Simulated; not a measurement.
Consider this model of liquid or glassy (it is in mid-quench) carbon (C80). The frame is taken from the quench, at a set temperature of 2025 K (mean kinetic temperature of the ramp that ends there 2522 K), run with the CHGNet potential and a short-range wall. The volume is set by the preparation, not predicted. It is a model cell: composition and starting density were chosen by hand, and all elements were melted together. Levels lie close to the Fermi energy in this frame, and no moments were tried. The stretch lasted under a few ps.

```
C
1.0
    8.70543     0.00000     0.00000
    0.00000     8.70543     0.00000
    0.00000     0.00000     8.70543
C
80
Direct
  0.48131   0.08637   0.40277
  0.96019   0.15525   0.23905
  0.54833   0.56400   0.59711
  0.18373   0.42636   0.41544
  0.96339   0.64222   0.99269
  0.53609   0.94670   0.37971
  0.95833   0.92348   0.09107
  0.54999   0.39743   0.68300
  0.63251   0.68986   0.18076
  0.21093   0.86527   0.36347
  0.04191   0.14518   0.59528
  0.32041   0.71969   0.69678
  0.91920   0.49328   0.02003
  0.21294   0.33236   0.28053
  0.62815   0.20142   0.16337
  0.86725   0.75772   0.47535
  0.73838   0.34545   0.15417
  0.19287   0.43339   0.03312
  0.09888   0.69556   0.06711
  0.97746   0.52734   0.58806
  0.96349   0.02849   0.51219
  0.96797   0.85666   0.54565
  0.21686   0.58476   0.10303
  0.27168   0.31945   0.94583
  0.40878   0.64810   0.37020
  0.49898   0.71223   0.70481
  0.75466   0.96741   0.79006
  0.71465   0.05388   0.17862
  0.93869   0.39245   0.32162
  0.15137   0.99898   0.32310
  0.15305   0.22992   0.82544
  0.50779   0.12408   0.56425
  0.46779   0.68152   0.20872
  0.01089   0.40462   0.47525
  0.72760   0.79589   0.19886
  0.69930   0.55433   0.53889
  0.60438   0.21617   0.87626
  0.09393   0.52493   0.73222
  0.75972   0.43877   0.03729
  0.83523   0.61988   0.55810
  0.37005   0.63552   0.08490
  0.99658   0.85287   0.71186
  0.67856   0.93881   0.28551
  0.88410   0.06635   0.12862
  0.44019   0.86633   0.49076
  0.04897   0.38225   0.04877
  0.78759   0.40056   0.29216
  0.71134   0.65067   0.89289
  0.68799   0.49508   0.91107
  0.58488   0.36994   0.83216
  0.44189   0.73534   0.99723
  0.39968   0.26100   0.05298
  0.11803   0.87764   0.05774
  0.48150   0.20820   0.30101
  0.33508   0.22311   0.22318
  0.52992   0.36303   0.42973
  0.53927   0.27178   0.56719
  0.25368   0.94801   0.06761
  0.14802   0.92845   0.74932
  0.84941   0.85544   0.79665
  0.83419   0.83056   0.09065
  0.08951   0.36107   0.74810
  0.67860   0.43458   0.41640
  0.42977   0.52913   0.47635
  0.27661   0.48143   0.52701
  0.25014   0.04779   0.20530
  0.23854   0.56181   0.66847
  0.51802   0.85690   0.62145
  0.99282   0.07623   0.36656
  0.32924   0.77044   0.42079
  0.03375   0.30284   0.22542
  0.02061   0.29377   0.60834
  0.56975   0.71143   0.87610
  0.53643   0.00445   0.66674
  0.25885   0.81537   0.80687
  0.62850   0.05757   0.79660
  0.16012   0.09885   0.73445
  0.32622   0.84860   0.94165
  0.55037   0.21291   0.02635
  0.83437   0.74524   0.92563
```

Computed with PBE-D3(BJ), scalar-relativistic without spin-orbit coupling (plane waves to 420 eV, PAW). Sampling: one k-point at (1/4, 1/4, 1/4); Fermi-Dirac width 0.1 eV; no spin polarisation. One k-point is coarse where levels lie close to the Fermi energy, as here: forces can move by some tenths of an eV/Å on a denser mesh.

Task: What static pressure (without the ions' kinetic part) does the frame have on this sampling and cutoff?

Result: 13.67 GPa

Task: Give the DFT forces beside those of the CHGNet potential, and the mean absolute difference of the components.

Result: 
```tsv
atom	Fx	Fy	Fz	Fx CHGNet	Fy CHGNet	Fz CHGNet
C1	0.73	1.44	2.64	0.44	0.77	2.15
C2	-0.14	2.96	-1.41	-0.64	0.71	-0.38
C3	-1.69	-0.12	4.92	-1.40	-0.23	5.02
C4	-0.39	-3.64	-0.44	-0.83	-1.93	0.63
C5	-0.06	1.45	-1.08	-0.10	0.28	-0.56
C6	2.27	-1.38	-3.62	1.42	-0.70	-2.88
C7	1.89	3.79	0.24	-0.55	2.11	0.88
C8	-0.43	-0.44	-1.54	-0.10	0.46	-1.67
C9	-6.88	-4.15	0.02	-5.41	-3.04	0.45
C10	0.98	-2.00	1.95	0.98	-1.29	1.13
C11	0.40	-5.10	3.33	1.77	-4.19	3.59
C12	0.10	-7.07	0.52	0.37	-4.71	0.63
C13	2.67	-3.09	2.32	2.45	-2.01	0.93
C14	-2.77	-0.47	1.89	-2.79	-0.27	1.18
C15	0.92	-0.26	4.21	0.58	0.29	2.85
C16	0.12	-1.47	1.94	0.52	0.10	1.77
C17	-4.07	-3.77	0.25	-2.81	-2.26	0.17
C18	2.44	1.26	-0.92	0.40	0.44	-1.85
C19	0.94	0.95	-1.78	0.31	0.80	-1.47
C20	-1.98	1.99	0.54	-0.54	1.56	0.79
C21	-0.01	-2.51	1.28	0.61	-0.44	-0.25
C22	0.07	4.34	0.97	-1.20	2.21	0.87
C23	-0.77	0.83	-3.47	-0.21	0.67	-3.01
C24	1.22	-2.16	1.40	1.66	-2.09	2.26
C25	1.32	0.04	-3.71	0.38	-0.11	-2.19
C26	-0.64	-1.14	0.66	-0.45	-1.68	1.03
C27	-2.04	2.59	1.46	-1.35	1.10	0.54
C28	1.74	2.38	1.03	1.14	0.70	1.59
C29	-0.30	0.65	3.06	-0.20	-0.03	1.86
C30	-0.74	-0.19	0.64	-0.38	0.21	0.70
C31	4.59	4.03	3.11	3.63	3.68	2.08
C32	-1.76	-1.13	-1.48	-1.05	-1.50	-1.66
C33	2.45	-4.57	1.69	1.31	-3.09	2.17
C34	1.78	2.24	0.08	1.99	2.18	0.71
C35	2.49	4.22	2.20	1.80	3.60	2.25
C36	-2.85	-5.48	-4.94	-1.10	-2.79	-2.82
C37	0.73	-1.76	-0.54	0.34	-1.43	0.47
C38	-2.99	-0.40	-1.64	-1.22	-2.19	-3.23
C39	4.51	0.63	-0.75	2.45	0.76	-0.88
C40	5.51	2.77	-0.46	2.99	1.77	-0.53
C41	1.24	-1.90	6.13	1.11	-0.43	4.05
C42	1.06	0.42	-1.87	1.46	0.29	-1.81
C43	-2.68	-1.06	-1.02	-1.95	-0.76	-1.70
C44	-1.36	-1.76	-0.21	-0.25	0.11	0.95
C45	2.00	-2.35	-4.91	1.39	-1.22	-3.63
C46	-8.95	1.01	2.73	-4.65	0.35	3.78
C47	-0.36	0.65	4.86	-0.42	0.44	2.96
C48	-1.19	-2.00	-0.33	-2.79	-0.65	-1.39
C49	-3.60	-3.62	-1.80	-2.07	-3.35	-0.24
C50	2.34	2.29	-1.36	2.46	1.85	-1.64
C51	2.21	3.84	-8.64	0.77	2.81	-6.90
C52	-2.13	-0.43	-1.62	-2.87	-0.01	-0.65
C53	-7.62	-5.05	1.86	-3.94	-4.12	1.18
C54	3.67	4.84	0.11	3.59	3.58	0.32
C55	-1.15	-0.51	-3.04	-1.97	-0.58	-3.20
C56	-2.01	-0.55	-3.92	-0.71	-0.60	-2.99
C57	-0.95	6.26	3.77	-0.22	5.73	2.90
C58	1.44	1.86	0.49	0.05	-0.14	-0.91
C59	-1.60	0.70	1.18	-1.45	1.21	0.23
C60	3.43	-0.67	0.87	1.55	0.75	-0.28
C61	1.24	-4.28	-3.70	1.25	-2.43	-4.95
C62	-1.82	-2.28	-2.25	-1.22	-2.02	-1.24
C63	2.76	1.81	-0.68	0.76	0.31	-0.67
C64	1.76	-4.11	-0.24	1.94	-3.52	-1.26
C65	2.19	2.36	2.03	1.15	1.28	0.40
C66	2.91	2.08	-3.66	2.22	1.91	-2.03
C67	2.24	3.42	-1.53	0.41	2.68	0.08
C68	0.73	0.24	2.97	-0.07	-0.84	0.94
C69	3.97	-2.80	-0.67	1.90	-2.73	-0.28
C70	-5.97	4.64	-0.15	-3.18	2.05	0.20
C71	4.10	0.65	-5.00	3.91	2.11	-4.12
C72	-0.05	3.21	-0.19	-0.31	2.13	-0.72
C73	-6.68	1.76	-1.30	-3.88	0.79	-1.17
C74	1.08	1.95	2.77	1.66	2.41	2.78
C75	-1.20	3.78	-0.17	-0.98	2.86	-0.87
C76	1.63	0.68	-0.37	0.71	1.00	0.38
C77	-3.44	-2.96	-1.56	-3.33	-1.84	-0.87
C78	3.70	1.49	2.28	3.20	0.91	3.03
C79	-5.17	0.46	-0.11	-3.49	0.14	-1.09
C80	2.85	-0.34	3.67	3.07	-0.85	5.14
```
(forces in eV/Å)
Mean absolute difference 0.883 eV/Å against an r.m.s. DFT component of 2.72 eV/Å.
